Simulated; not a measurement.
What biaxial strain −0.60 %, plane normal [001], relaxed out of plane does to BN

Consider BN (space group P6_3/mmc, No. 194; a = 2.500 Å, c = 6.412 Å; layered, stacked along the Cartesian z axis). Axes: x lies along a and z along c of the hexagonal cell.

Modification: biaxial strain −0.60 %, plane normal [001], relaxed out of plane (Cartesian); in-plane vectors clamped, the third vector and the atoms free.

Computed with PBEsol-D3(BJ) (plane waves to 420 eV, PAW, no spin-orbit coupling). k-mesh 15×15×5 (Γ-centred); smearing 0.05 eV (Fermi–Dirac).

```csv
quantity,base,changed,shift
volume per atom,8.68 Å³,8.58 Å³,-0.10 Å³
space group,P6_3/mmc (No. 194),P6_3/mmc (No. 194),–
shortest interatomic distance,1.444 Å,1.435 Å,-0.009 Å
band gap,4.08 eV,4.10 eV,+0.02 eV
gap character,"indirect, k = (0.267, 1/3, 0) in the run's primitive reciprocal basis → M","indirect, K–Γ (9 % along) → M",–
out-of-plane strain,–,+0.04 %,–
mean in-plane stress (compression positive),–,+7.0 GPa,–
```

Final structure (turned so that z lies along the plane normal):

```
CELL_PARAMETERS angstrom
      2.48546     0.00000     0.00000
      1.24273     2.15247     0.00000
      0.00000     0.00000     6.41435
ATOMIC_POSITIONS crystal
  B  0.66667 0.66667 0.25000
  B  0.33333 0.33333 0.75000
  N  0.33333 0.33333 0.25000
  N  0.66667 0.66667 0.75000
```

The valence band maximum lies near K in both cells. It was taken from a mesh point in one and from a point on the band path in the other, so its apparent move is no proven effect of the strain, and the gap shift of 0.02 eV may be within the sampling error. The out-of-plane strain is close to zero, near the limit of what the relaxation resolves.

Whether these cells are dynamically stable was not tested.

The program is a first-principles code.
